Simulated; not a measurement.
For InSe (P6₃/mmc, No. 194, 8 atoms in the cell; start mp-20485; the layered β polytype), PBE (plane waves, PAW) gives:

```
Quantity               Value
------------------  --------
lattice constant a   4.088 Å
c axis length       18.522 Å
```

**Question.** What does PBE-D4 (PAW) give for the same quantities?

**Answer.** 
- lattice constant a: 4.029 Å (decreases by 1.4 %)
- lattice parameter c: 16.723 Å (drops by 9.7 %)

Changes are worked out from the printed values.

Unless a cell is named, each level is at its own relaxed cell (PBE 33.50, PBE-D4 29.39 Å³/atom).

Caveats: the relaxation could not lower the start's symmetry, so the cell can be a saddle point above a distorted one (PBE, PBE-D4). The program's density-functional and Hartree–Fock values are scalar-relativistic unless marked +SOC, with PAW data made under PBE.

A start named mp-… is a Materials Project structure, which need not be a measured phase.
